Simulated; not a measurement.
A periodic cell of Ti (hcp) whose third vector is tilted, so that it holds one planar fault; atoms relaxed along the normal.

```xyz
12
Lattice="2.9395 0.0000 0.0000 0.0000 4.6550 0.0000 1.9596 0.0000 15.2739" Properties=species:S:1:pos:R:3 pbc="T T T"
Ti     1.4697     0.0000     2.1261
Ti     1.4697     2.3275     0.6550
Ti     0.0000     0.0000    14.6188
Ti     0.0000     2.3275     3.0966
Ti     1.4697     0.0000     7.1981
Ti     1.4697     2.3275     5.5825
Ti     0.0000     0.0000     4.6662
Ti     0.0000     2.3275     8.0758
Ti     1.4697     0.0000    12.1773
Ti     1.4697     2.3275    10.6077
Ti     0.0000     0.0000     9.6914
Ti     0.0000     2.3275    13.1477
```

k-points: Γ-centred 14×9×3 mesh; occupations: Fermi-Dirac, 0.10 eV; spin polarisation not allowed. Scalar-relativistic, no spin-orbit coupling.

By how much is the crystal slipped, and what fault energy does PBE give against the unslipped cell?

On the prismatic {10-10} plane the upper crystal moved by 8/12 of 1/3<11-20>, a shift of (1.96, 0.00) Å; the fault energy is 1170 mJ/m² at the held height of the stack.
